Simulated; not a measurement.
Consider BeS in the zinc blende structure (space group F-43m, No. 216; a = 4.8380 Å). Axes: x, y, z lie along the cube axes.

It is then changed as follows: strain tensor (xx, yy, zz, yz, xz, xy) = (−0.22, −0.67, −1.68, +0.96, +0.45, −1.33) %, atoms relaxed at fixed cell.

Levels (PAW): PBEsol (420 eV, no spin-orbit coupling); r2SCAN (500 eV, no spin-orbit coupling).

The geometry is relaxed with PBEsol.

| Quantity | Value |
|---|---|
| PBEsol lowest conduction level above the VBM at special points | V 2.60 eV; T 2.70 eV; U 2.73 eV; R 5.07 eV |
| PBEsol gap character | indirect, Γ → V |
| PBEsol smallest direct gap | 5.19 eV |

**Question.** What does r2SCAN give at this geometry for the lowest conduction level above the VBM at special points, gap character and smallest direct gap?

**Answer.** The lowest conduction level above the VBM at special points becomes V 3.22 eV; T 3.33 eV; U 3.36 eV; R 5.77 eV (PBEsol: V 2.60 eV; T 2.70 eV; U 2.73 eV; R 5.07 eV); the gap character stays indirect, Γ → V; the smallest direct gap goes up by 0.64 eV (5.19 eV → 5.83 eV).

Single points use the geometry relaxed with PBEsol. No phonon test of stability was made. Labels are those of the standard path for the cell's own space group.
